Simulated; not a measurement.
Consider a periodic stack without vacuum, C54 TiSi2 (0 0 1) on Si0.5Ge0.5, ordered in pairs of (001) planes (1 1 1), Sb on 2 of 4 substrate sites at each interface (film strained to the substrate, started from cuts of the bulks and a machine-learned relaxation; slabs Ge16Sb4Si20 and Si48Ti24, which can lie off the formulas): substrate slab Ge16Sb4Si20, film Si48Ti24, surface cells [[0, -1], [2, -1]] and [[0, -1], [3, 1]], film strained by -4.8 and -4.2 %, outermost planes GeSi/GeSi and SiTi/SiTi as cut, which need not be the usual terminations and can put a slab off its formula. Its start:

```yaml
crystal:
  lattice:
    - [7.92225, 0.00000, -0.01304]
    - [3.95681, 6.86336, -0.00531]
    - [-2.36903, 2.86552, 35.11781]
  atoms:
    - { symbol: Ge, position: [0.99004, 0.08163, 0.06808] }
    - { symbol: Ge, position: [0.53273, 0.59544, 0.06564] }
    - { symbol: Sb, position: [0.30445, 0.45936, 0.03573] }
    - { symbol: Sb, position: [0.77173, 0.93486, 0.03678] }
    - { symbol: Ge, position: [0.70039, 0.70294, 0.15903] }
    - { symbol: Ge, position: [0.19768, 0.20347, 0.16037] }
    - { symbol: Ge, position: [0.02143, 0.03563, 0.13827] }
    - { symbol: Ge, position: [0.52280, 0.53793, 0.13526] }
    - { symbol: Ge, position: [0.41653, 0.32024, 0.25102] }
    - { symbol: Ge, position: [0.91673, 0.82120, 0.24886] }
    - { symbol: Ge, position: [0.73366, 0.65715, 0.22948] }
    - { symbol: Ge, position: [0.23441, 0.15631, 0.23073] }
    - { symbol: Ge, position: [0.12626, 0.94477, 0.34291] }
    - { symbol: Ge, position: [0.63234, 0.44380, 0.34609] }
    - { symbol: Ge, position: [0.45599, 0.27842, 0.32152] }
    - { symbol: Ge, position: [0.94820, 0.78094, 0.31891] }
    - { symbol: Sb, position: [0.85693, 0.53588, 0.44245] }
    - { symbol: Sb, position: [0.34342, 0.05177, 0.43382] }
    - { symbol: Ge, position: [0.10710, 0.91078, 0.41213] }
    - { symbol: Ge, position: [0.62328, 0.40201, 0.41631] }
    - { symbol: Si, position: [0.98065, 0.57548, 0.06760] }
    - { symbol: Si, position: [0.45458, 0.10493, 0.07137] }
    - { symbol: Si, position: [0.30925, 0.93609, 0.04586] }
    - { symbol: Si, position: [0.83646, 0.41059, 0.03695] }
    - { symbol: Si, position: [0.69990, 0.19928, 0.16100] }
    - { symbol: Si, position: [0.20262, 0.68962, 0.15962] }
    - { symbol: Si, position: [0.02164, 0.54586, 0.13528] }
    - { symbol: Si, position: [0.52259, 0.05085, 0.13829] }
    - { symbol: Si, position: [0.41296, 0.81172, 0.25302] }
    - { symbol: Si, position: [0.91206, 0.31546, 0.25372] }
    - { symbol: Si, position: [0.73806, 0.16723, 0.22839] }
    - { symbol: Si, position: [0.24112, 0.66189, 0.22724] }
    - { symbol: Si, position: [0.13091, 0.44079, 0.34340] }
    - { symbol: Si, position: [0.63105, 0.93326, 0.34382] }
    - { symbol: Si, position: [0.45132, 0.78547, 0.32063] }
    - { symbol: Si, position: [0.95164, 0.29028, 0.32128] }
    - { symbol: Si, position: [0.80875, 0.06981, 0.44465] }
    - { symbol: Si, position: [0.31577, 0.57964, 0.44417] }
    - { symbol: Si, position: [0.17857, 0.41788, 0.41062] }
    - { symbol: Si, position: [0.68930, 0.89091, 0.41099] }
    - { symbol: Si, position: [0.09527, 0.12243, 0.70356] }
    - { symbol: Si, position: [0.43347, 0.45833, 0.70246] }
    - { symbol: Si, position: [0.76472, 0.79194, 0.70289] }
    - { symbol: Si, position: [0.77223, 0.12233, 0.70623] }
    - { symbol: Si, position: [0.10453, 0.45613, 0.70596] }
    - { symbol: Si, position: [0.44387, 0.78882, 0.70650] }
    - { symbol: Si, position: [0.33108, 0.36620, 0.50835] }
    - { symbol: Si, position: [0.66634, 0.70711, 0.51246] }
    - { symbol: Si, position: [0.00283, 0.04136, 0.50587] }
    - { symbol: Si, position: [0.66859, 0.37024, 0.51901] }
    - { symbol: Si, position: [0.00605, 0.70833, 0.51778] }
    - { symbol: Si, position: [0.33514, 0.03078, 0.51061] }
    - { symbol: Si, position: [0.53428, 0.18364, 0.57186] }
    - { symbol: Si, position: [0.85882, 0.51397, 0.57551] }
    - { symbol: Si, position: [0.19854, 0.84010, 0.57424] }
    - { symbol: Si, position: [0.20535, 0.17841, 0.58037] }
    - { symbol: Si, position: [0.53378, 0.51363, 0.57940] }
    - { symbol: Si, position: [0.86288, 0.84665, 0.57776] }
    - { symbol: Si, position: [0.90858, 0.31270, 0.64083] }
    - { symbol: Si, position: [0.23420, 0.64925, 0.64068] }
    - { symbol: Si, position: [0.56904, 0.98166, 0.64115] }
    - { symbol: Si, position: [0.23626, 0.31488, 0.64417] }
    - { symbol: Si, position: [0.56850, 0.64529, 0.64357] }
    - { symbol: Si, position: [0.89991, 0.97873, 0.64419] }
    - { symbol: Si, position: [0.25882, 0.98319, 0.97751] }
    - { symbol: Si, position: [0.56859, 0.33998, 0.96009] }
    - { symbol: Si, position: [0.89205, 0.66830, 0.95809] }
    - { symbol: Si, position: [0.92744, 0.01136, 0.95960] }
    - { symbol: Si, position: [0.23072, 0.31228, 0.95932] }
    - { symbol: Si, position: [0.56401, 0.67271, 0.96596] }
    - { symbol: Si, position: [0.47784, 0.25751, 0.77023] }
    - { symbol: Si, position: [0.80898, 0.58999, 0.77065] }
    - { symbol: Si, position: [0.14424, 0.91738, 0.77248] }
    - { symbol: Si, position: [0.80721, 0.25318, 0.77092] }
    - { symbol: Si, position: [0.13553, 0.58677, 0.77120] }
    - { symbol: Si, position: [0.47191, 0.92270, 0.77234] }
    - { symbol: Si, position: [0.66571, 0.06208, 0.83224] }
    - { symbol: Si, position: [0.99873, 0.39444, 0.83188] }
    - { symbol: Si, position: [0.33943, 0.72648, 0.83415] }
    - { symbol: Si, position: [0.33754, 0.06147, 0.83414] }
    - { symbol: Si, position: [0.67408, 0.39410, 0.83221] }
    - { symbol: Si, position: [0.00784, 0.72908, 0.83301] }
    - { symbol: Si, position: [0.04459, 0.19123, 0.90476] }
    - { symbol: Si, position: [0.37408, 0.53338, 0.89840] }
    - { symbol: Si, position: [0.70840, 0.87339, 0.89726] }
    - { symbol: Si, position: [0.37691, 0.19661, 0.89854] }
    - { symbol: Si, position: [0.70617, 0.54053, 0.90404] }
    - { symbol: Si, position: [0.03946, 0.85877, 0.89854] }
    - { symbol: Ti, position: [0.43805, 0.11829, 0.70695] }
    - { symbol: Ti, position: [0.77290, 0.45081, 0.70651] }
    - { symbol: Ti, position: [0.10750, 0.78239, 0.70718] }
    - { symbol: Ti, position: [0.00644, 0.36339, 0.51545] }
    - { symbol: Ti, position: [0.34152, 0.68951, 0.51214] }
    - { symbol: Ti, position: [0.67617, 0.03454, 0.51002] }
    - { symbol: Ti, position: [0.88003, 0.16244, 0.57833] }
    - { symbol: Ti, position: [0.20794, 0.50067, 0.57819] }
    - { symbol: Ti, position: [0.53068, 0.84521, 0.57745] }
    - { symbol: Ti, position: [0.57352, 0.30720, 0.64024] }
    - { symbol: Ti, position: [0.90261, 0.64428, 0.64027] }
    - { symbol: Ti, position: [0.23935, 0.97304, 0.64151] }
    - { symbol: Ti, position: [0.58346, 0.00160, 0.96214] }
    - { symbol: Ti, position: [0.89887, 0.34195, 0.96792] }
    - { symbol: Ti, position: [0.23159, 0.65897, 0.96248] }
    - { symbol: Ti, position: [0.14104, 0.25157, 0.76861] }
    - { symbol: Ti, position: [0.47138, 0.58977, 0.76861] }
    - { symbol: Ti, position: [0.80570, 0.92096, 0.76898] }
    - { symbol: Ti, position: [0.00631, 0.06179, 0.83602] }
    - { symbol: Ti, position: [0.33947, 0.39319, 0.83468] }
    - { symbol: Ti, position: [0.67177, 0.72424, 0.83605] }
    - { symbol: Ti, position: [0.70927, 0.20538, 0.89643] }
    - { symbol: Ti, position: [0.03926, 0.52407, 0.89600] }
    - { symbol: Ti, position: [0.36836, 0.86937, 0.89943] }
```

The start was prepared with a machine-learned potential, and the result is one local minimum, with the in-plane cell held and forces under 0.04 eV/Å; the film can end far from its bulk form.

Computed with PBE (plane waves to 420 eV, PAW). Scalar-relativistic, without spin–orbit coupling; the runs are not spin-polarised. Its k-point mesh 4×4×1, Fermi–Dirac width 0.05 eV.

Predict the relaxed interface.


| Property | Result |
|---|---|
| interface area | 54.4 Å² |
| period | 34.85 Å |
| heights between the nearest atoms of the two slabs at the two interfaces | 2.32 and 2.32 Å |
| Sb–Ti contacts across the interfaces within 1.22 times the sum of covalent radii | 4, mean 2.87 Å |
| Si–Si contacts across the interfaces within 1.22 times the sum of covalent radii | 2, mean 2.44 Å |
| Si–Ti contacts across the interfaces within 1.22 times the sum of covalent radii | 2, mean 2.69 Å |
| estimate of the barrier | withheld, since the Fermi level falls at or inside a band of the host, which a slab this thin can't settle |
